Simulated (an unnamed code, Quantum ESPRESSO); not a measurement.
Code comparison for CaC2 (P-1, 6 atoms in the cell)

Relaxation of cell and atoms.

```xyz
6
Lattice="3.8762 0.0000 0.0000 1.8496 3.5393 0.0000 0.4118 1.0069 7.2199" Properties=species:S:1:pos:R:3 pbc="T T T"
Ca     2.9979     4.2284     5.4328
Ca     3.1398     0.3179     1.7872
C      1.2751     1.4781     0.4344
C      4.8626     3.0682     6.7856
C      3.0893     2.6824     3.1332
C      3.0484     1.8639     4.0868
```

Shared settings, as the unnamed code writes them: kpoints.mp_grid.grid = 7 6 3; scf.occupations.method = fixed. Potentials and cutoffs stand in the table.

```csv
code,model,final volume (Å³/atom),gap on the mesh (eV),cutoff
unnamed code,"LDA (PW92), PAW files made with PBE",14.80,1.491,default
Quantum ESPRESSO,"LDA (PZ), GBRV 1.5 ultrasoft (LDA) pseudopotentials",15.04,2.235,40 Ry
```

Gaps are read on the mesh.

The two relaxations ended in different structures, though they began from the same one. The fifth atom in the list (a carbon) ends at fractional coordinates (0.364, 0.609, 0.442) in the unnamed code and (0.445, 0.637, 0.433) in Quantum ESPRESSO. The volumes and gaps therefore belong to two arrangements of the atoms, and their differences don't measure how well the programs agree at one structure.

The same LDA also comes in different parametrisations, which differ slightly. The programs treat the finite-basis stress differently while the cell relaxes: the unnamed code adds an estimate of it.

The starting cell comes from a database of computed structures (which also holds hypothetical and non-ambient phases and stackings), without a prior relaxation at this level. Its lattice was rescaled by a random factor within 2.5 % of one.

Left out of this page: CP2K (stopped by limits of time or memory); SIESTA (failed or unconverged).

Keys are those of the unnamed code.
